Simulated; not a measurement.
# TiH2 (1 0 1) on silicon (0 0 1) (film strained to the substrate, started from cuts of the bulks and a machine-learned relaxation)

A periodic stack without vacuum, TiH2 (1 0 1) on silicon (0 0 1) (film strained to the substrate, started from cuts of the bulks and a machine-learned relaxation): substrate slab Si36, film H30Ti20, surface cells [[0, -1], [3, 1]] and [[0, -1], [5, 2]], film strained by +2.6 and +3.4 %, outermost planes Si/Si and Ti/Ti as cut, which need not be the usual terminations and can put a slab off its formula.

The start was prepared with a machine-learned potential, and the result is one local minimum, with the in-plane cell held and forces under 0.04 eV/Å; the film can end far from its bulk form.

Levels used, each named beside its values: PBE (plane waves to 420 eV, PAW); r2SCAN (plane waves to 500 eV, PAW). Geometries and values that name no level are of the first. Scalar-relativistic, without spin–orbit coupling; the runs are not spin-polarised; PBE gaps are too small against experiment. Its k-point mesh 5×3×1, Fermi–Dirac width 0.05 eV.

The interface area is 44.9 Å². The period is 25.66 Å and the gaps between the outermost planes at the two interfaces comes out as 1.59 and 1.59 Å. The Si–Ti contacts across the interfaces within 1.22 times the sum of covalent radii comes out as 24, mean 2.71 Å and the hole barrier (PBE) is 0.25 eV. The electron barrier (PBE) is 0.36 eV and the hole barrier (r2SCAN on the PBE geometry) is 0.34 eV. The electron barrier (r2SCAN on the PBE geometry) is 0.45 eV.

```yaml
crystal:
  lattice:
    - [5.47002, -0.00005, -0.01355]
    - [2.73541, 8.20406, 0.11619]
    - [1.75341, 2.20571, 25.69306]
  atoms:
    - { symbol: Si, position: [0.87950, 0.01390, 0.07933] }
    - { symbol: Si, position: [0.21614, 0.35855, 0.07368] }
    - { symbol: Si, position: [0.55644, 0.70313, 0.08184] }
    - { symbol: Si, position: [0.91941, 0.25527, 0.03236] }
    - { symbol: Si, position: [0.49686, 0.50721, 0.03245] }
    - { symbol: Si, position: [0.87044, 0.79272, 0.03289] }
    - { symbol: Si, position: [0.36550, 0.98982, 0.18795] }
    - { symbol: Si, position: [0.70244, 0.31833, 0.18288] }
    - { symbol: Si, position: [0.04183, 0.65379, 0.18554] }
    - { symbol: Si, position: [0.53036, 0.16761, 0.13063] }
    - { symbol: Si, position: [0.88425, 0.50466, 0.13159] }
    - { symbol: Si, position: [0.20779, 0.84553, 0.13427] }
    - { symbol: Si, position: [0.85144, 0.95416, 0.29260] }
    - { symbol: Si, position: [0.18485, 0.28813, 0.29149] }
    - { symbol: Si, position: [0.52420, 0.61970, 0.29172] }
    - { symbol: Si, position: [0.02067, 0.13910, 0.23912] }
    - { symbol: Si, position: [0.36694, 0.46895, 0.23811] }
    - { symbol: Si, position: [0.69829, 0.80361, 0.23874] }
    - { symbol: Si, position: [0.33389, 0.92064, 0.39839] }
    - { symbol: Si, position: [0.66538, 0.25529, 0.39906] }
    - { symbol: Si, position: [0.01152, 0.58511, 0.39808] }
    - { symbol: Si, position: [0.50801, 0.10456, 0.34543] }
    - { symbol: Si, position: [0.84732, 0.43620, 0.34566] }
    - { symbol: Si, position: [0.18076, 0.77000, 0.34456] }
    - { symbol: Si, position: [0.82400, 0.87878, 0.50297] }
    - { symbol: Si, position: [0.14826, 0.21946, 0.50553] }
    - { symbol: Si, position: [0.50151, 0.55702, 0.50653] }
    - { symbol: Si, position: [0.99045, 0.07024, 0.45163] }
    - { symbol: Si, position: [0.32995, 0.40598, 0.45428] }
    - { symbol: Si, position: [0.66659, 0.73459, 0.44920] }
    - { symbol: Si, position: [0.16201, 0.93146, 0.60440] }
    - { symbol: Si, position: [0.53766, 0.21664, 0.60484] }
    - { symbol: Si, position: [0.11323, 0.46851, 0.60498] }
    - { symbol: Si, position: [0.47587, 0.02138, 0.55548] }
    - { symbol: Si, position: [0.81652, 0.36617, 0.56333] }
    - { symbol: Si, position: [0.15220, 0.71037, 0.55796] }
    - { symbol: H, position: [0.51259, 0.88764, 0.74314] }
    - { symbol: H, position: [0.91662, 0.08467, 0.74759] }
    - { symbol: H, position: [0.31485, 0.28233, 0.75865] }
    - { symbol: H, position: [0.71115, 0.48917, 0.74546] }
    - { symbol: H, position: [0.10801, 0.69010, 0.74438] }
    - { symbol: H, position: [0.85370, 0.90635, 0.69318] }
    - { symbol: H, position: [0.24781, 0.10264, 0.69637] }
    - { symbol: H, position: [0.65161, 0.31026, 0.69706] }
    - { symbol: H, position: [0.03327, 0.50458, 0.70053] }
    - { symbol: H, position: [0.44665, 0.70948, 0.68979] }
    - { symbol: H, position: [0.85073, 0.85592, 0.84446] }
    - { symbol: H, position: [0.25704, 0.04806, 0.84625] }
    - { symbol: H, position: [0.64795, 0.24937, 0.84519] }
    - { symbol: H, position: [0.04551, 0.45302, 0.84474] }
    - { symbol: H, position: [0.44593, 0.65490, 0.84161] }
    - { symbol: H, position: [0.18151, 0.86802, 0.79289] }
    - { symbol: H, position: [0.58637, 0.06911, 0.79575] }
    - { symbol: H, position: [0.98696, 0.27097, 0.79249] }
    - { symbol: H, position: [0.38423, 0.47457, 0.79221] }
    - { symbol: H, position: [0.77530, 0.67580, 0.79104] }
    - { symbol: H, position: [0.17843, 0.81756, 0.94420] }
    - { symbol: H, position: [0.58534, 0.01453, 0.94755] }
    - { symbol: H, position: [0.99944, 0.21901, 0.93668] }
    - { symbol: H, position: [0.38152, 0.41345, 0.94036] }
    - { symbol: H, position: [0.78530, 0.62117, 0.94090] }
    - { symbol: H, position: [0.51986, 0.83615, 0.89415] }
    - { symbol: H, position: [0.92411, 0.03385, 0.89292] }
    - { symbol: H, position: [0.32099, 0.23469, 0.89194] }
    - { symbol: H, position: [0.71748, 0.44157, 0.87861] }
    - { symbol: H, position: [0.11562, 0.63935, 0.88987] }
    - { symbol: Ti, position: [0.51870, 0.92415, 0.66684] }
    - { symbol: Ti, position: [0.90951, 0.11968, 0.67381] }
    - { symbol: Ti, position: [0.30282, 0.31134, 0.68813] }
    - { symbol: Ti, position: [0.71731, 0.51352, 0.67081] }
    - { symbol: Ti, position: [0.10288, 0.69944, 0.66886] }
    - { symbol: Ti, position: [0.84459, 0.88043, 0.76956] }
    - { symbol: Ti, position: [0.25279, 0.07312, 0.77249] }
    - { symbol: Ti, position: [0.65473, 0.27824, 0.77187] }
    - { symbol: Ti, position: [0.04449, 0.48327, 0.77218] }
    - { symbol: Ti, position: [0.44496, 0.68108, 0.76657] }
    - { symbol: Ti, position: [0.18766, 0.84349, 0.86779] }
    - { symbol: Ti, position: [0.58728, 0.04284, 0.87076] }
    - { symbol: Ti, position: [0.98797, 0.24068, 0.86503] }
    - { symbol: Ti, position: [0.37745, 0.44572, 0.86556] }
    - { symbol: Ti, position: [0.77976, 0.65070, 0.86478] }
    - { symbol: Ti, position: [0.51379, 0.79891, 0.97048] }
    - { symbol: Ti, position: [0.92897, 0.02455, 0.96838] }
    - { symbol: Ti, position: [0.31477, 0.21046, 0.96656] }
    - { symbol: Ti, position: [0.73069, 0.41244, 0.94910] }
    - { symbol: Ti, position: [0.12349, 0.60380, 0.96369] }
```
